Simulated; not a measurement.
A run: PbF2 with a change (tensor shear ε_xy = +0.57 %); PBE/PAW, scalar-relativistic without spin-orbit coupling.

Input:

Input:
```yaml
crystal:
  lattice:
    - [0.0171021296, 3.0003736158, 3.0003736158]
    - [3.0003736158, 0.0171021296, 3.0003736158]
    - [3.0174757454, 3.0174757454, 0]
  atoms:
    - { symbol: Pb, position: [0, 0, 0] }
    - { symbol: F, position: [0.25, 0.25, 0.25] }
    - { symbol: F, position: [0.75, 0.75, 0.75] }
basis: { ecutwfc: 420, ecutrho_ratio: 4, xc_grid: 2, fft_grid_basis: typed }
kpoints: { mp_grid: { grid: [10, 10, 10] } }
hamiltonian:
  xc: pbe
  dispersion: none
  pseudopotentials: { kind: paw }
scf: { occupations: { method: fermi_dirac, width: 0.05 }, convergence: { dr2_threshold: 0.0000000003 } }
relax: { f_tol: 0.005, max_steps: 50 }
output: { forces: true, stress: true }
checkpoint: { write: state.ck, write_every: 1000 }
```

Output (explanatory and most iteration lines left out):

```
Relaxation: its limit of steps is 50 (relax.max_steps)
Pseudopotential: Pb, paw, valence charge 14
Pseudopotential: F, paw, valence charge 7
Crystal: 3 atoms, lattice volume = 54.018 Å³
Basis set: ecut = 420 eV, 1063 PW (Γ), exchange–correlation on 60×60×60 points (8 copies of the dense FFT grid, shifted against one another)
Bands: 18, of which v1, the nominal top of the filled ones, is band 14 counted from 1 (13 counted from 0)
Symmetry: 8 space group operations
Space group: Immm (ITA 71), of the structure as read, at distance tolerance 3.8e-5 Å
k-points: 171 of 1000
Functional: x = pbe(κ = 0.804, μ = 0.2195149727645171), c = pbe(β = 0.06672455060314922)
SCF iter   1: F=—  HF=-13524.711871 eV  |F-HF|=—  |Δ(HF+E_count)|=         —  Δρ=4.82e-4  dr2=5.66e-5  ethr=1.77e-3  ⟨swp⟩=6.0  Hψ=15838  notcnv=0
SCF iter   2: F=—  HF=-13524.711124 eV  |F-HF|=—  |Δ(HF+E_count)|=   7.47e-4  Δρ=4.45e-4  dr2=4.80e-5  ethr=2.02e-7  ⟨swp⟩=3.2  Hψ=8281  notcnv=0
SCF 1 converged in 8 iterations: F = -13524.711191 eV  dr2 = 6.57e-11
relax step   1: F+E_penalty+E_count = -13524.71119050 eV  Δ(F+E_penalty+E_count) = +0.000e0 eV  max|allowed force component| = 2.387e-2 eV/Å  Δτ_max = 0.0000 Å  (8 SCF iters, accepted)
Crystal: 3 atoms, lattice volume = 54.018 Å³
SCF iter   1: F=—  HF=-13524.711336 eV  |F-HF|=—  |Δ(HF+E_count)|=         —  Δρ=8.44e-4  dr2=1.26e-4  ethr=4.23e-7  ⟨swp⟩=2.0  Hψ=11452  notcnv=0
SCF iter   2: F=—  HF=-13524.711312 eV  |F-HF|=—  |Δ(HF+E_count)|=   2.41e-5  Δρ=3.36e-4  dr2=1.88e-5  ethr=4.23e-7  ⟨swp⟩=2.2  Hψ=5411  notcnv=0
SCF 2 converged in 6 iterations: F = -13524.711277 eV  dr2 = 1.56e-11
relax step   2: F+E_penalty+E_count = -13524.71127705 eV  Δ(F+E_penalty+E_count) = -8.655e-5 eV  max|allowed force component| = 1.523e-2 eV/Å  Δτ_max = 0.0100 Å  (6 SCF iters, accepted)
Crystal: 3 atoms, lattice volume = 54.018 Å³
SCF iter   1: F=—  HF=-13524.711375 eV  |F-HF|=—  |Δ(HF+E_count)|=         —  Δρ=3.30e-4  dr2=1.93e-5  ethr=6.83e-7  ⟨swp⟩=2.0  Hψ=8875  notcnv=0
SCF iter   2: F=—  HF=-13524.711335 eV  |F-HF|=—  |Δ(HF+E_count)|=   3.98e-5  Δρ=1.30e-4  dr2=2.80e-6  ethr=6.90e-8  ⟨swp⟩=2.0  Hψ=6396  notcnv=0
SCF 3 converged in 6 iterations: F = -13524.711336 eV  dr2 = 3.42e-11
relax step   3: F+E_penalty+E_count = -13524.71133648 eV  Δ(F+E_penalty+E_count) = -5.943e-5 eV  max|allowed force component| = 9.267e-6 eV/Å  Δτ_max = 0.0039 Å  (6 SCF iters, accepted)
SCF converged after 6 iterations
Free energy (F): -13524.711336 eV
Internal energy: -13524.711336 eV  (E = F + TS)
E sigma→0 (E₀):  -13524.711336 eV
Fermi energy:    6.775638 eV
--- Forces (eV/Å), atoms counted from 1 ---
  atom   1  Pb    -0.00000000     0.00000000     0.00000000
  atom   2  F      0.00000000     0.00000000    -0.00000927
  atom   3  F     -0.00000000    -0.00000000     0.00000927
--- Stress (GPa, compression-positive) ---
        0.004406      -0.229898       0.000000
       -0.229898       0.004406      -0.000000
        0.000000      -0.000000       0.005919
  P = ⅓ Tr σ = 0.0049 GPa (0.049 kbar)
--- Relaxed structure (3 steps of the walk, 3 accepted, 0 SCFs on fresh bases) ---
  atoms:
    - { symbol: Pb, position: [4.818076285682487e-20, 4.8180762856824834e-20, -4.8180762856824876e-20] }
    - { symbol: F, position: [0.24898126238339993, 0.24898126238339993, 0.2510187376166002] }
    - { symbol: F, position: [0.7510187376166001, 0.7510187376166001, 0.7489812623833999] }
```

With Pb present, leaving out spin-orbit coupling can change the band edges. The cells carry an imposed strain or load. Whether these cells are dynamically stable was not tested. The cell was made from PbF2 in the fluorite structure (space group Fm-3m, No. 225) by this change: tensor shear ε_xy = +0.57 %.
